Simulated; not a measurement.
Starting structure for S on the 1x1 (10-10) surface of wurtzite ZnO (cut with top plane O + Zn), one in a 2x1 cell, started at the site 'top O'.

Host crystal: wurtzite ZnO, with a band gap (PBE, scalar-relativistic without spin-orbit coupling).

```
CELL_PARAMETERS angstrom
      6.55898     0.00000     0.00000
      0.00000     5.29379     0.00000
      0.00000     0.00000    28.50000
ATOMIC_POSITIONS crystal
  O  0.25000 0.37743 0.33452
  O  0.75000 0.37743 0.33452
  Zn 0.25000 0.03125 0.34633
  Zn 0.75000 0.03125 0.34633
  O  0.00000 0.87215 0.36753
  O  0.50000 0.87215 0.36753
  Zn 0.00000 0.49479 0.36289
  Zn 0.50000 0.49479 0.36289
  O  0.00000 0.37176 0.43285
  O  0.50000 0.37176 0.43285
  Zn 0.00000 0.99599 0.43628
  Zn 0.50000 0.99599 0.43628
  O  0.25000 0.87015 0.46746
  O  0.75000 0.87015 0.46746
  Zn 0.25000 0.49048 0.46515
  Zn 0.75000 0.49048 0.46515
  O  0.25000 0.37015 0.53254
  O  0.75000 0.37015 0.53254
  Zn 0.25000 0.99048 0.53485
  Zn 0.75000 0.99048 0.53485
  O  0.00000 0.87176 0.56715
  O  0.50000 0.87176 0.56715
  Zn 0.00000 0.49599 0.56372
  Zn 0.50000 0.49599 0.56372
  O  0.00000 0.37215 0.63247
  O  0.50000 0.37215 0.63247
  Zn 0.00000 0.99479 0.63711
  Zn 0.50000 0.99479 0.63711
  O  0.25000 0.87743 0.66548
  O  0.75000 0.87743 0.66548
  Zn 0.25000 0.53125 0.65367
  Zn 0.75000 0.53125 0.65367
  S  0.25000 0.87743 0.72724
```

Method: PBE (plane waves to 420 eV, PAW).

Slab: 33 atoms, 9.4 Å thick at the start under the adsorbate (thin: gaps and levels are the slab's own); k 3x4x1, smearing 0.01 eV, dipole-corrected; 16 atoms held, the rest relaxed; symmetry of the start imposed; spin-polarised, no spin-orbit, no U, no dispersion correction. Held atoms (counted from 1): 1, 2, 3, 4, 5, 6, 7, 8, 9, 10, 11, 12, 13, 14, 15, 16.

Task: Which atoms move most when this structure relaxes, how far, and what energy is gained?

Result: the energy falls by 1.50 eV; the adsorbate paired with a surface O atom. The run ends with a moment of 0.0 μB a cell. At the end it is bonded to O + Zn. In PBE it is, or lies within 0.03 eV of, the lowest of the starts that converged. Moves over a fifth of the largest (Å, atoms counted from 1):

```csv
atom,Δx,Δy,Δz
Zn31,0.00,-0.60,0.52
S33,0.00,-0.60,-0.27
O29,0.00,0.56,0.16
```

Path of the relaxation:

```tsv
step	E − E_final (eV)
1	1.501
2	1.124
4	0.475
5	0.340
6	0.162
7	0.044
9	0.001
10	0.000
```
